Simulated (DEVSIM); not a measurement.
Structure: TiN/SiO2/p-Si capacitor, at 400 K.

| layer (left to right) | material | thickness (nm) | Na (cm⁻³) |
|---|---|---|---|
| 1 | SiO2 | 11.0 | - |
| 2 | Si | 4900 | 1.4e16 |

Metal gate on the left, work function 4.7 eV. Fixed charge at the semiconductor interface 5.4e11 cm⁻² (in units of +e); no interface traps.

This is a model device: material constants are rounded textbook-type values typed into the input, and sizes, dopings and lifetimes were drawn at random. Values at 300 K; Nc and Nv go as T^1.5, mobilities as T to minus their exponent, the gap by Varshni's rule with the affinity fixed.

```tsv
parameter	SiO2	Si
gap (eV)	9	1.124
affinity (eV)	0.9	4.05
permittivity	3.9	11.7
Nc (cm⁻³)	-	2.86e19
Nv (cm⁻³)	-	3.1e19
Varshni α (eV/K)	-	0.000473
Varshni β (K)	-	636
```

DEVSIM, 1D Poisson equation in equilibrium, Boltzmann statistics, complete ionisation; no quantum confinement or tunnelling. Metal contacts follow the ideal Schottky-Mott rule: no Fermi-level pinning, no interface dipoles.

The fixed charge was swept, all else fixed.

```csv
fixed charge (cm^-2),threshold voltage (band bending 2φF) (V),flat-band voltage (V)
-2.7e11,0.67,-0.03
1.35e11,…,-0.23
5.4e11,0.26,-0.44
9.45e11,0.05,-0.65
1.35e12,-0.16,-0.85
```

Question: What belongs in the gaps?

Answer: 
- 1.35e11, threshold voltage (band bending 2φF) (V): 0.46
